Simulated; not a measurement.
```
CELL_PARAMETERS angstrom
      6.96232     0.01630     0.00042
      0.01410     6.03349     0.00344
      0.00034     0.00321     5.65814
ATOMIC_POSITIONS crystal
  Zn 0.97203 0.36281 0.96008
  Zn 0.52543 0.30609 0.02341
  Zn 0.22782 0.80474 0.02337
  Zn 0.77393 0.85926 0.02505
  Zn 0.27103 0.14877 0.46171
  Zn 0.72644 0.15076 0.52245
  Zn 0.50444 0.65518 0.46097
  Zn 0.99880 0.71000 0.51907
  S  0.98945 0.34665 0.37378
  O  0.50662 0.32242 0.37576
  O  0.25216 0.82311 0.37638
  O  0.74827 0.84206 0.38246
  S  0.24611 0.15990 0.87177
  O  0.75326 0.16130 0.87751
  S  0.51369 0.66251 0.87756
  O  0.99051 0.68445 0.87669
```

The mixing enthalpy is taken against the end members in the wurtzite type (which need not be the stable form of ZnS), relaxed in the same cell and mesh.

Level of theory: PBE (plane waves to 420 eV, PAW). No spin–orbit coupling; PBE gaps are too small against experiment. Its k-point mesh 3×4×4, Fermi–Dirac width 0.01 eV.

### Question
Give the composition and order of this alloy cell, and its volume, bond lengths, mixing enthalpy and gap.

### Answer
A 16-atom cell of Zn(O,S) started in the wurtzite structure, site fractions O 0.625, S 0.375, short-range order -0.24 in the first shell of the mixed sites (0 is random, a negative value favours unlike neighbours), space group P1 at the end.
volume per atom: 14.86 Å³
O–Zn bonds: 2.028 Å on average, from 1.987 to 2.090 (20)
S–Zn bonds: 2.328 Å on average, from 2.304 to 2.358 (12)
mixing enthalpy per site of the mixed sublattice: 113 meV
departure of the mean lattice parameter from Vegard's line: -0.3 %
PBE gap over the mesh and listed points off it: 1.11 eV
gap bowing from this cell (PBE): 0.6 eV
